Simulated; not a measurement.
# HfN: tensor shear ε_xy = +1.14 %

Consider HfN in the rock salt structure (space group Fm-3m, No. 225; a = 4.5482 Å; relaxed with 0.1 eV smearing). Axes: x, y, z lie along the cube axes.

It is then changed as follows: tensor shear ε_xy = +1.14 % (engineering shear γ = 0.0228), atoms relaxed at fixed cell.

Level of theory: PBE, PAW, 420 eV (without spin-orbit coupling). Γ-centred 22×22×22 mesh, Fermi–Dirac width 0.1 eV.

The volume per atom is still 11.76 Å³ and the space group goes from Fm-3m (No. 225) to Immm (No. 71). The shortest interatomic distance stays 2.274 Å and the energy rises by 2.3 meV/atom. The band gap remains zero and the stress (xx, yy, zz, yz, xz, xy; compression positive) comes out as (0.1, 0.1, 0.0, 0.0, 0.0, -2.7) GPa.

The cells carry an imposed strain or load. Whether these cells are dynamically stable was not tested. The final runs are not spin-polarised. An odd electron count without spin: HfN.
